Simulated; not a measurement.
Take SnS₂ in the CdI2 type structure (space group P-3m1, No. 164; layered, stacked along the Cartesian z axis) as the base.

```yaml
crystal:
  lattice:
    - [3.66087, 0.00000, 0.00000]
    - [-1.83044, 3.17041, 0.00000]
    - [0.00000, 0.00000, 5.96417]
  atoms:
    - { symbol: Sn, position: [0.00000, 0.00000, 0.00000] }
    - { symbol: S, position: [0.33333, 0.66667, 0.24555] }
    - { symbol: S, position: [0.66667, 0.33333, 0.75445] }
```

Cartesian axes are those of the cell as printed.

Computed with r2SCAN+rVV10, without spin-orbit coupling.

Strains are applied to the cell and any free atomic positions relax; under biaxial strain the out-of-plane vector relaxes too; under stress the whole cell relaxes.

One change was made to it. Results:

The smallest direct gap falls by 0.504 eV, from 2.23 eV to 1.72 eV; the band gap falls by 0.27 eV (1.76 eV → 1.49 eV); the shortest interatomic distance increases by 0.024 Å, from 2.571 Å to 2.595 Å.

**Question.** What was done to the base?
(A) uniaxial strain ε_zz = +3.14 %
(B) uniaxial stress, 8 GPa tension along x
(C) biaxial strain +2.30 %, plane normal [001], relaxed out of plane

**Answer.** C, biaxial strain +2.30 %, plane normal [001], relaxed out of plane. For comparison, the band gap in the other runs: uniaxial stress, 8 GPa tension along x gives 0.80 eV; uniaxial strain ε_zz = +3.14 % gives 1.87 eV.

Beyond what the load breaks, stability against distortions was not tested.
